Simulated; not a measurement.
**Response to strain in WSi2**

Start from WSi2 (space group I4/mmm, No. 139; relaxed with 0.1 eV smearing).

```xyz
3
Lattice="-1.6145 1.6145 3.9349 1.6145 -1.6145 3.9349 1.6145 1.6145 -3.9349" Properties=species:S:1:pos:R:3 pbc="T T T"
Si     0.0000     0.0000     5.2372
Si     0.0000     0.0000     2.6326
W      0.0000     0.0000     0.0000
```

Cartesian axes are those of the cell as printed.

Strains are applied to the cell and any free atomic positions relax.

Calculations: PBE, without spin-orbit coupling.

Notes on the quantities. energy relative to the base: free energy F; pressure: mean of the normal stresses, compression positive.

| change | energy relative to the base | pressure |
|---|---|---|
| base | 0 meV/atom | 0.0 GPa |
| tensor shear ε_xz = +0.86 % | +2.5 meV/atom | 0.1 GPa |
| tensor shear ε_xz = +0.57 % | +1.1 meV/atom | 0.0 GPa |
| tensor shear ε_xz = +1.14 % | +4.4 meV/atom | 0.1 GPa |
| tensor shear ε_xz = +0.29 % | +0.3 meV/atom | 0.0 GPa |
| tensor shear ε_xz = +1.43 % | +6.9 meV/atom | 0.2 GPa |

Stability against distortions was not tested. The final runs are not spin-polarised.
